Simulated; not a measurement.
This input is the reference run, TiC in the rock salt structure (space group Fm-3m, No. 225; relaxed with 0.1 eV smearing), computed with Kohn–Sham DFT with the LDA functional, run with PAW and 420 eV plane waves, without spin-orbit coupling:

Input:
```yaml
crystal:
  lattice:
    - [0, 2.1304294152, 2.1304294152]
    - [2.1304294152, 0, 2.1304294152]
    - [2.1304294152, 2.1304294152, 0]
  atoms:
    - { symbol: Ti, position: [0, 0, 0] }
    - { symbol: C, position: [0.5, 0.5, 0.5] }
basis: { ecutwfc: 420, ecutrho_ratio: 4, xc_grid: 2, fft_grid_basis: typed }
kpoints: { mp_grid: { grid: [23, 23, 23] } }
hamiltonian:
  xc: lda
  dispersion: none
  pseudopotentials: { kind: paw }
scf: { occupations: { method: fermi_dirac, width: 0.1 } }
relax: { f_tol: 0.005, max_steps: 30, cell: { stress_tol: 0.01 } }
output: { forces: true, stress: true }
checkpoint: { write: state.ck, write_every: 1000 }
```

### Question
Write the input for this change: an isotropic linear strain of −0.50 %, taken from the relaxed cell in which the reference run ends (lattice entries of 2.130460042 Å in place of the starting 2.1304294152 Å); the atoms relax in the strained cell, which is held fixed. Set the SCF's `dr2_threshold` to 0.0000000002 and allow 50 relaxation steps.

### Answer
Input:
```yaml
crystal:
  lattice:
    - [0, 2.119807742, 2.119807742]
    - [2.119807742, 0, 2.119807742]
    - [2.119807742, 2.119807742, 0]
  atoms:
    - { symbol: Ti, position: [0, 0, 0] }
    - { symbol: C, position: [0.5, 0.5, 0.5] }
basis: { ecutwfc: 420, ecutrho_ratio: 4, xc_grid: 2, fft_grid_basis: typed }
kpoints: { mp_grid: { grid: [23, 23, 23] } }
hamiltonian:
  xc: lda
  dispersion: none
  pseudopotentials: { kind: paw }
scf: { occupations: { method: fermi_dirac, width: 0.1 }, convergence: { dr2_threshold: 0.0000000002 } }
relax: { f_tol: 0.005, max_steps: 50 }
output: { forces: true, stress: true }
checkpoint: { write: state.ck, write_every: 1000 }
```
This is the input that was run.

Whether these cells are dynamically stable was not tested. The final runs are not spin-polarised.
